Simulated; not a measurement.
The parent structure is InN in the wurtzite structure (space group P6_3mc, No. 186; a = 3.537 Å, c = 5.714 Å). Axes: x lies along a and z along c of the hexagonal cell.

Perturbation: the symmetric strain tensor [-0.0112 0.0024 0.0045; 0.0024 0.0044 0.0063; 0.0045 0.0063 0.0081]; the atoms relax in the strained cell.

Levels (PAW): PBEsol (420 eV, no SOC); r2SCAN (500 eV, no spin-orbit coupling); HSE06 (420 eV, no SOC).

One geometry, relaxed with PBEsol, under each level:

```json
[
 {"level": "PBEsol", "band gap": "zero", "pressure": "-0.2 GPa"},
 {"level": "r2SCAN", "band gap": "zero", "pressure": "0.9 GPa"},
 {"level": "HSE06", "band gap": "…", "pressure": "–"}
]
```

Task: Give the withheld HSE06 results.

Result: 
- HSE06, band gap: 0.63 eV

Single points use the geometry relaxed with PBEsol. Their cutoffs differ, which shifts pressures a little. HSE06 was sampled on its mesh, a few special points and the semilocal edge points, so its gap is an upper bound. Whether these cells are dynamically stable was not tested. All final runs are without spin polarisation. Gaps under 0.05 eV, about the width of the smearing, are given as zero. The zero or small gap of InN can change with the level of theory.
